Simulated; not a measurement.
Zinc-blende ZnO (metastable phase) was calculated with B3LYP (VWN-RPA form) (PAW).

Numerical settings: plane-wave cutoff 460 eV, 8×8×8 k mesh, Fermi–Dirac smearing 0.01 eV, scalar-relativistic PAW data made under PBE.

Response to compression and expansion:

```json
[
 {"V (Å³/atom)": "11.616", "P (GPa)": "8.20", "direct gap at Γ (eV)": "2.799"},
 {"V (Å³/atom)": "11.821", "P (GPa)": "5.32", "direct gap at Γ (eV)": "2.755"},
 {"V (Å³/atom)": "12.228", "P (GPa)": "0.29", "direct gap at Γ (eV)": "2.670"},
 {"V (Å³/atom)": "12.533", "P (GPa)": "-2.94", "direct gap at Γ (eV)": "2.607"},
 {"V (Å³/atom)": "12.839", "P (GPa)": "-5.77", "direct gap at Γ (eV)": "2.544"}
]
```

A straight line through the gaps at Γ against ln V gives a volume deformation potential dE_g(Γ)/d ln V of -2.5 eV: the gap at Γ widens under compression.

Measured, for comparison: band gap 3.27 eV (temperature not stated, no zero-point or thermal correction, thin film (phase not grown in bulk); the source names no primary; as tabulated in Aras and Kılıç (2014), arXiv:1312.4272).

Note: the relaxation could not lower the start's symmetry, so the cell can be a saddle point above a distorted one.

The program is a quantum-chemistry and plane-wave code.
